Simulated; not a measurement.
Consider this model of amorphous Ge₁₂Sb₁₂Te₃₀N₆.

```xyz
60
Lattice="11.9717 0.2517 0.4777 0.2517 11.7861 -0.0304 0.4777 -0.0304 12.0815" Properties=species:S:1:pos:R:3 pbc="T T T"
Ge    10.7357     0.4636     6.5834
Ge    11.6225    11.6109     9.9067
Ge     2.8291     6.9832     9.6779
Ge     3.5365     0.3713     6.8805
Ge     9.4642     3.3543     5.1886
Ge     9.2137     8.2285     4.3245
Ge     5.2788     1.7876    11.9371
Ge    10.3054     2.8495     8.3097
Ge     4.4186     8.2287     5.3747
Ge     5.6500    10.6184    10.1914
Ge     2.1218     3.4316     0.2919
Ge     8.5068     0.4867     9.1286
Sb     6.2054     5.2091     2.8858
Sb     2.5207    11.8064     0.5943
Sb     7.1034     4.0723     7.7900
Sb    12.1865     7.2543     2.1433
Sb     8.0966     3.6346    10.9251
Sb     2.9456     3.6668     8.6821
Sb     9.7876     9.2529    11.3279
Sb    11.2270     5.6108     8.5594
Sb     2.0346    10.0497     4.1493
Sb     5.7263    10.5570     1.4945
Sb     9.1583     0.6883     0.5973
Sb     3.5849     2.0282     3.2752
Te     6.8916     2.6410     5.2975
Te    12.1278     8.0730     4.9394
Te     2.0309    10.1824     7.3999
Te     6.4462     2.0407     2.0359
Te    11.3864    10.3995     1.1021
Te    11.4516     8.8694     8.8767
Te     1.7105     1.4044    10.3299
Te     2.5195     6.3341     7.1558
Te     5.8193     7.8975     7.6266
Te     9.3811     7.0618     1.8062
Te     5.1055     1.6282     8.6506
Te     9.1898     5.7343     6.2793
Te     0.7793     5.7063    10.7721
Te     8.0910    11.4425     6.1851
Te     9.9722     3.3738     2.6176
Te     3.6352     5.0430     4.0723
Te     0.5747     4.1960     2.6598
Te     8.4948     8.9665     7.5909
Te     4.9676    11.2119     4.6422
Te     0.7260     0.7383     3.1505
Te     4.0018     5.4704     0.8782
Te     8.8474     6.2197    10.0488
Te     1.9153     2.3567     6.2809
Te     5.1176     5.6570    10.2074
Te     3.2691     8.9189     1.7912
Te     9.3136    10.8988     3.5304
Te     6.4772     8.0044     3.5228
Te     6.6437     8.4056    11.6889
Te     2.8976     9.6514    10.1139
Te    10.9016     2.9984    11.4345
N      9.7119    11.4108    10.7833
N      5.2308    11.6036    11.9072
N      8.4207     2.8122     8.9523
N     10.2968     2.3442     6.4541
N     10.4195     0.8740     8.5661
N      3.2006     1.9427     1.1161
```

Computed with PBE-D3(BJ), scalar-relativistic without spin-orbit coupling, PAW (unnamed code default set, large-core Te) (plane waves to 420 eV).

A CHGNet melt-quench gave the starting glass, which DFT then relaxed. N atoms were pushed apart under 1.9 Å during the dynamics, to hinder bonds among them. The hot cell started wider than the set density and was brought back towards it in steps. It is the lowest in DFT energy of 3 quenches. It is a model cell: composition and starting density were chosen by hand, and all elements were melted together. The geometry includes D3(BJ) dispersion. Its density started from a set value of 6.27 and ended at 6.10 g/cm³. The quench (nominally 140 K/ps over its main leg) was far faster than any real one, so the model tends to hold more defects than a real film. Values belong to this one cell and scatter from quench to quench. Volume and shape were free in the relaxation. On a 2×2×2 Γ-centred mesh force components of up to 0.24 eV/Å stay, since the relaxation ran on one k-point at (1/4, 1/4, 1/4).

Neighbours within Ge-Ge 2.81 Å, Ge-Sb 3.03 Å, Ge-Te 3.02 Å, Ge-N 2.54 Å, Sb-Sb 3.25 Å, Sb-Te 3.24 Å, Sb-N 2.58 Å, Te-Te 3.23 Å, Te-N 2.51 Å, N-N 1.70 Å count as bonded. Two Ge, Sb or Te atoms that share two N neighbours don't count as bonded, nor two that share one unless they lie closer than Ge-Ge 2.57 Å, Ge-Sb 2.77 Å, Ge-Te 2.76 Å, Sb-Sb 2.97 Å, Sb-Te 2.96 Å, Te-Te 2.95 Å.

Give the coordination numbers, mean bond lengths and angles.


```yaml
Mean coordination of Ge by N: 1.25 (4 with 0, 3 with 1, 3 with 2, 2 with 3); 25 bonds to Ge, Sb or Te besides
Mean coordination of Sb by N: 0.67 (5 with 0, 6 with 1, 1 with 2); 36 bonds to Ge, Sb or Te besides
Mean coordination of Te by N: 0.00 (30 with 0); 77 bonds to Ge, Sb or Te besides, each Te-Te bond counted from both ends
Mean coordination of N: 3.83 (1 with 3, 5 with 4)
Mean Sb-Te bond: 2.995 Å (spread 0.114 Å, 35 counted)
Mean Ge-Te bond: 2.765 Å (spread 0.118 Å, 24 counted)
Mean Te-Te bond: 2.981 Å (spread 0.145 Å, 9 counted)
Mean Ge-N bond: 2.024 Å (spread 0.109 Å, 15 counted)
Bond angle at Ge: mean 103.4°, spread 18.4°
Bond angle at Sb: mean 99.5°, spread 23.4°
Bond angle at Te: mean 97.0°, spread 21.2°
Bond angle at N: mean 110.0°, spread 11.6°
```

List the pairs of like atoms that count as bonded by the rules above.

Te27-Te30 (3.15 Å), Te27-Te53 (2.90 Å), Te30-Te42 (3.23 Å), Te31-Te54 (3.15 Å), Te33-Te42 (2.88 Å), Te38-Te42 (2.88 Å), Te38-Te50 (2.97 Å), Te39-Te41 (2.84 Å), Te45-Te48 (2.83 Å).
